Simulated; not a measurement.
Consider PbTiO3 in the cubic perovskite structure (space group Pm-3m, No. 221).

```yaml
crystal:
  lattice:
    - [3.93504, 0.00000, 0.00000]
    - [0.00000, 3.93504, 0.00000]
    - [0.00000, 0.00000, 3.93504]
  atoms:
    - { symbol: Pb, position: [0.00000, 0.00000, 0.00000] }
    - { symbol: Ti, position: [0.50000, 0.50000, 0.50000] }
    - { symbol: O, position: [0.00000, 0.50000, 0.50000] }
    - { symbol: O, position: [0.50000, 0.50000, 0.00000] }
    - { symbol: O, position: [0.50000, 0.00000, 0.50000] }
```

Cartesian axes are those of the cell as printed.

Level of theory: r2SCAN, no spin-orbit coupling.

Strains are applied to the cell and any free atomic positions relax; under biaxial strain the out-of-plane vector relaxes too.

One change was made to it. Results:

The band gap rises by 0.04 eV to 1.96 eV; the energy rises by 9.1 meV/atom; the pressure goes from zero to -6.37 GPa.

Which change produced these results?
(A) biaxial strain +1.24 %, plane normal [001], relaxed out of plane
(B) isotropic strain +1.20 %
(C) isotropic strain −0.68 %

B, isotropic strain +1.20 %. For comparison, the band gap in the other runs: isotropic strain −0.68 % gives 1.89 eV; biaxial strain +1.24 %, plane normal [001], relaxed out of plane gives 1.84 eV.

With Pb present, leaving out spin-orbit coupling can change the band edges. No phonon test of stability was made. All final runs are without spin polarisation. Many cubic perovskites are stable only at high temperature; tilts and polar distortions were not tested. This is not the structure that PbTiO3 has at room temperature and ambient pressure.
